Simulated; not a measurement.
## How far to go with the k-point mesh: the (100) slab of VS (cut from a parent of space group no. 194; 12 atoms in the cell)

```xyz
12
Lattice="3.1603 0.0000 0.0000 0.0000 6.1087 0.0000 0.0000 0.0000 21.2984" Properties=species:S:1:pos:R:3 pbc="T T T"
V      0.7901     0.0000     7.9123
V      0.7901     3.0544     7.9123
S      2.3702     1.5272     7.0000
S      2.3702     4.5816     8.8246
V      2.3702     0.0000    10.6492
V      2.3702     3.0544    10.6492
S      0.7901     1.5272     9.7369
S      0.7901     4.5816    11.5615
V      0.7901     0.0000    13.3861
V      0.7901     3.0544    13.3861
S      2.3702     1.5272    12.4738
S      2.3702     4.5816    14.2984
```

Level of theory: PBEsol, default PAW files made with PBE (plane waves).

Base settings: basis.ecutwfc = 420 eV; kpoints.mp_grid.grid = 5 3 1; hamiltonian.xc = pbesol; hamiltonian.pseudopotentials = {kind: paw} (the program's default PAW files); scf.occupations.method = fermi_dirac; scf.occupations.width = 0.1 eV.

Only quantities that move along the ladder and can be compared are tabulated.

The count of work is k-points × plane waves × bands × iterations; it is no time. Core times come from one kind of shared machine, to one figure; runs under 30 s give none.

The starting cell comes from a database of computed structures (which also holds hypothetical and non-ambient phases and stackings), without a prior relaxation at this level. The slab is cut from that crystal, and its faces are unrelaxed. Its lattice was rescaled by up to half a per cent. Spin polarisation is off, so a magnetic state, if there is one, cannot be reached. In the base run, forces exceed 1 eV/Å. Without a gap this mesh is coarse (it stands for a supercell whose shortest in-plane vector is 16 Å).

```csv
kpoints.mp_grid.grid,free energy less the last step's (meV/atom),largest difference of a force vector from the last step's (eV/Å),count of work / last,core time / last (rough)
2 1 1,27.91,1.212,0.023,–
2 2 1,4.65,0.134,0.041,–
3 2 1,1.58,0.256,0.041,–
4 2 1,6.29,0.198,0.061,–
5 3 1,0.14,0.052,0.054,–
6 3 1,-0.76,0.024,0.071,–
7 4 1,-0.35,0.010,0.11,–
8 4 1,-0.14,0.016,0.13,–
9 5 1,0.07,0.004,0.15,0.2
10 6 1,0.05,0.005,0.21,0.2
12 7 1,-0.03,0.001,0.25,0.3
14 8 1,0.00,0.000,0.36,0.4
17 9 1,0.00,0.000,0.40,0.4
19 10 1,0.00,0.000,0.54,0.5
23 12 1,0.00,0.000,0.75,0.8
27 14 1,0.00,0.000,1.0,1
```

Coarsest kpoints.mp_grid.grid that holds the free energy within 2 meV/atom of the last step, with all finer ones: 5 3 1, at 0.054 of the last step's count of work; the step before is off by 6.3 meV/atom.

Coarsest kpoints.mp_grid.grid that holds the forces within 0.02 eV/Å of the last step, with all finer ones: 7 4 1, at 0.11 of the last step's count of work; the step before is off by 0.024 eV/Å.

Keys are those of the program.
